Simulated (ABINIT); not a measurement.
# Input and output of a self-consistent single point for CsCl (I4mm, 2 atoms in the cell) (ABINIT)

Computed with LDA (PW92), norm-conserving pseudopotentials (PseudoDojo nc-sr-04 LDA standard) (plane waves; ABINIT).

Input:

```
# CsCl, PseudoDojo nc-sr-04 LDA standard
pp_dirpath "./"
pseudos "Cs.upf, Cl.upf"
acell 3*1.0 Angstrom
rprim
        -0.0000000000    3.4960300000    3.4960300000
         3.4960300000   -0.0000000000    3.4960300000
         3.4960300000    3.4960300000   -0.0000000000
natom 2
ntypat 2
znucl 55 17
typat 1 2
xcart
         6.6065392235    6.6065392235    0.0944867240
         6.6065392235    6.6065392235    6.6065392235
ecut 762 eV
occopt 1
nband 12
kptopt 1
ngkpt 4 4 4
nshiftk 1
shiftk 0 0 0
nstep 50
tolvrs 1.0e-10
diemac 4
prtwf 0
prtden 0
enunit 1
```

The program printed (abridged):

```
 Symmetries : space group I4 m m (#107); Bravais tI (body-center tetrag.)

 -outvars: echo values of preprocessed input variables --------
            acell      1.8897261329E+00  1.8897261329E+00  1.8897261329E+00 Bohr
           diemac      4.00000000E+00
             ecut      2.80029860E+01 Hartree
           enunit           1
              ixc       -1012
         kptrlatt        4    0    0      0    4    0      0    0    4
          kptrlen      3.73722296E+01
            natom           2
            nband          12
            ngfft          48      48      48
             nkpt          13
            nstep          50
             nsym           8
           ntypat           2
            rprim     -0.0000000000E+00  3.4960300000E+00  3.4960300000E+00
                       3.4960300000E+00 -0.0000000000E+00  3.4960300000E+00
                       3.4960300000E+00  3.4960300000E+00 -0.0000000000E+00
          spgroup         107
           tolvrs      1.00000000E-10
            typat      1  2
             xred      7.1509999707E-03  7.1509999707E-03  9.9284899566E-01
                       4.9999999782E-01  4.9999999782E-01  4.9999999782E-01
            znucl       55.00000   17.00000

== DATASET  1 ==================================================================

 Real(R)+Recip(G) space primitive vectors, cartesian coordinates (Bohr,Bohr^-1):
 R(1)=  0.0000000  6.6065393  6.6065393  G(1)= -0.0756826  0.0756826  0.0756826
 R(2)=  6.6065393  0.0000000  6.6065393  G(2)=  0.0756826 -0.0756826  0.0756826
 R(3)=  6.6065393  6.6065393  0.0000000  G(3)=  0.0756826  0.0756826 -0.0756826
 Unit cell volume ucvol=  5.7670279E+02 bohr^3
 Angles (23,13,12)=  6.00000000E+01  6.00000000E+01  6.00000000E+01 degrees

 getcut: wavevector=  0.0000  0.0000  0.0000  ngfft=  48  48  48
         ecut(hartree)=     28.003   => boxcut(ratio)=   2.15668

12 -1012 3 -1 2328                            pspcod,pspxc,lmax,lloc,mmax
     nproj     2     2     2     2

12 -1012 2 -1 1016                            pspcod,pspxc,lmax,lloc,mmax
     nproj     2     2     2     0

   4.89157290E+02                                ecore*ucvol(ha*bohr**3)

_setup2: Arith. and geom. avg. npw (full set) are    4084.422    4084.366

--- !BeginCycle
solver: {iscf: 7, nstep: 50, nline: 4, wfoptalg: 0, }
tolerances: {tolvrs: 1.00E-10, }
...

     iter   Etot(hartree)      deltaE(h)  residm     vres2
 ETOT  1  -39.953948209104    -3.995E+01 2.990E-02 1.937E+02
 ETOT  2  -39.975171588837    -2.122E-02 8.881E-04 4.669E+01
 ETOT  3  -39.982624595403    -7.453E-03 5.787E-04 1.835E+00
 ETOT  4  -39.982842111877    -2.175E-04 4.549E-05 7.496E-03
 ETOT  5  -39.982843606772    -1.495E-06 4.543E-05 5.838E-04
 ETOT  6  -39.982843721464    -1.147E-07 5.438E-05 7.982E-05
 ETOT  7  -39.982843737066    -1.560E-08 6.239E-05 1.371E-06
 ETOT  8  -39.982843737681    -6.150E-10 6.887E-05 7.731E-08
 ETOT  9  -39.982843737730    -4.993E-11 8.176E-05 8.949E-09
 ETOT 10  -39.982843737735    -4.206E-12 8.332E-05 1.423E-10
 ETOT 11  -39.982843737735    -3.411E-13 8.859E-05 1.307E-10
 ETOT 12  -39.982843737735    -4.476E-13 8.441E-05 3.906E-12

 At SCF step   12       vres2   =  3.91E-12 < tolvrs=  1.00E-10 =>converged.

 Cartesian components of stress tensor (hartree/bohr^3)
  sigma(1 1)=  5.57625492E-05  sigma(3 2)=  0.00000000E+00
  sigma(2 2)=  5.57625492E-05  sigma(3 1)=  0.00000000E+00
  sigma(3 3)=  5.46253367E-05  sigma(2 1)=  0.00000000E+00

 ----iterations are completed or convergence reached----

 reduced coordinates (array xred) for    2 atoms
       0.007150999971      0.007150999971      0.992848995662
       0.499999997816      0.499999997816      0.499999997816
 cartesian forces (eV/Angstrom) at end:
    1     -0.00000000000000     0.00000000000000    -0.03566746393964
    2      0.00000000000000    -0.00000000000000     0.03566746393964
 frms,max,avg= 2.0592620E-02 3.5667464E-02   0.000E+00  0.000E+00  6.145E-08 e/A
 length scales=  1.889726132886  1.889726132886  1.889726132886 bohr
              =  1.000000000000  1.000000000000  1.000000000000 angstroms
 Fermi (or HOMO) energy (eV) =  -0.50994   Average Vxc (eV)=  -7.84201
 Eigenvalues (   eV  ) for nkpt=  13  k points:
 kpt#   1, nband= 12, wtk=  0.01563, kpt=  0.0000  0.0000  0.0000 (reduced coord)
 -19.46470  -12.32192   -6.10659   -6.10581   -6.10581   -0.53537   -0.53537   -0.53446
   3.99498    6.30189    6.30326    6.30326
 prteigrs : prtvol=0 or 1, do not print more k-points.

--- !EnergyTerms
comment             : Components of total free energy in Hartree
kinetic             :  1.07229459480915E+01
hartree             :  6.47870725296064E+00
xc                  : -1.13468084330276E+01
Ewald energy        : -2.77484311791298E+01
psp_core            :  8.48196499718765E-01
local_psp           : -2.45757236972487E+01
non_local_psp       :  5.63826987089980E+00
total_energy        : -3.99828437377354E+01
total_energy_eV     : -1.08798850876192E+03
band_energy         : -3.87927431500852E+00
...

-Cartesian components of stress tensor (GPa)         [Pressure= -1.6294E+00 GPa]
- sigma(1 1)=  1.64059056E+00  sigma(3 2)=  0.00000000E+00
- sigma(2 2)=  1.64059056E+00  sigma(3 1)=  0.00000000E+00
- sigma(3 3)=  1.60713262E+00  sigma(2 1)=  0.00000000E+00

 Calculation completed.
```

The run converged in 12 iterations.

The starting cell comes from a database of computed structures (which also holds hypothetical and non-ambient phases and stackings), without a prior relaxation at this level. Its lattice was rescaled by up to half a per cent. One atom was moved a little off its site on purpose, which lowers the symmetry to I4mm. The undisplaced structure is rock salt, not the caesium chloride type that CsCl takes at ambient conditions.

Cost on one core of a shared machine: roughly 40 s.
